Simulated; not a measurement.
Response to strain in KF

Take KF in the rock salt structure (space group Fm-3m, No. 225; a = 5.421 Å) as the base. Axes: x, y, z lie along the cube axes.

Strains are applied to the cell and any free atomic positions relax; under biaxial strain the out-of-plane vector relaxes too; under stress the whole cell relaxes.

Method: PBE/PAW, no spin-orbit coupling.

Notes on the quantities. pressure: mean of the normal stresses, compression positive.

| case | electron mass | pressure | band gap | volume per atom |
|---|---|---|---|---|
| base | 0.55 mₑ (at Γ) | 0.00 GPa | 5.96 eV | 19.91 Å³ |
| biaxial strain +4.39 %, plane normal [111], relaxed out of plane | 0.56 mₑ (at Γ) | -1.29 GPa | 5.66 eV | 20.87 Å³ |
| isotropic strain −5.94 % | 0.53 mₑ (at Γ) | 8.31 GPa | 6.99 eV | 16.57 Å³ |
| isotropic strain −3.00 % | 0.54 mₑ (at Γ) | 3.30 GPa | 6.44 eV | 18.17 Å³ |
| isotropic strain +4.05 % | 0.57 mₑ (at Γ) | -2.60 GPa | 5.40 eV | 22.43 Å³ |
| isotropic strain +4.79 % | 0.57 mₑ (at Γ) | ? | ? | 22.91 Å³ |
| uniaxial strain ε_yy = −4.32 % | 0.58 mₑ along y, 0.53 mₑ across (at Γ) | 1.60 GPa | 6.13 eV | 19.05 Å³ |
| uniaxial strain ε_yy = +0.78 % | 0.55 mₑ (at Γ) | -0.22 GPa | 5.92 eV | 20.07 Å³ |
| tensor shear ε_yz = +0.99 % | 0.55 mₑ (at Γ) | 0.00 GPa | 5.95 eV | 19.91 Å³ |
| uniaxial stress, 1 GPa compression along z | – | – | 5.99 eV | 19.71 Å³ |

Problem. Complete the table.

Solution. 
- isotropic strain +4.79 %, pressure: -2.91 GPa
- isotropic strain +4.79 %, band gap: 5.31 eV

Effective masses come from finite differences of ±0.01 Å⁻¹. Beyond what the load breaks, stability against distortions was not tested.
